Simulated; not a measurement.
Start from MoSi2 (space group I4/mmm, No. 139; a = 3.217 Å, c = 7.875 Å; relaxed with 0.1 eV smearing). Axes: x, y, z lie along a, b, c of the conventional cell.

Structures relaxed with plane-wave PAW DFT at the PBE level (unnamed code 420 eV), no spin-orbit coupling.

Base:

Simulated powder pattern, Mo Kα, λ = 0.71073 Å (kinematic, ideal powder, no thermal factors, no anomalous dispersion; the 14 strongest lines at most, above 2 %, up to 2θ = 40°; where reflections overlap, hkl names only one of them):

```
2θ (°)  I/Imax (%)    hkl
------  ----------  -----
10.36           28  (002)
13.71           55  (101)
17.98           69  (110)
20.13          100  (103)
20.79           23  (112)
25.53           25  (200)
27.62           16  (202)
29.09           21  (105)
31.42          6.6  (006)
32.72           46  (213)
33.15          4.2  (204)
36.42          8.2  (220)
36.43           16  (116)
39.09           11  (215)
```

After one change:

Simulated powder pattern, Mo Kα, λ = 0.71073 Å (kinematic, ideal powder, no thermal factors, no anomalous dispersion; the 18 strongest lines at most, above 2 %, up to 2θ = 40°):

| 2θ (°) | I/Imax (%) |
|---|---|
| 10.36 | 41 |
| 13.59 | 20 |
| 13.71 | 40 |
| 13.83 | 20 |
| 17.98 | 100 |
| 19.87 | 38 |
| 20.13 | 73 |
| 20.39 | 35 |
| 20.63 | 14 |
| 20.96 | 13 |
| 25.53 | 36 |
| 32.40 | 17 |
| 32.56 | 17 |
| 32.89 | 17 |
| 33.06 | 16 |
| 36.14 | 12 |
| 36.42 | 12 |
| 36.74 | 12 |

Q: Which change produced these results?
A) isotropic strain −4.70 %
B) biaxial strain +0.60 %, plane normal [001]
C) uniaxial strain ε_xx = −1.64 %
D) tensor shear ε_yz = −1.29 %

A: D, tensor shear ε_yz = −1.29 %. Its volume per atom is 13.58 Å³ against 13.58 Å³, and its space group is C2/m (No. 12).

Relaxations can't break the symmetry they start with, and stability was not tested.
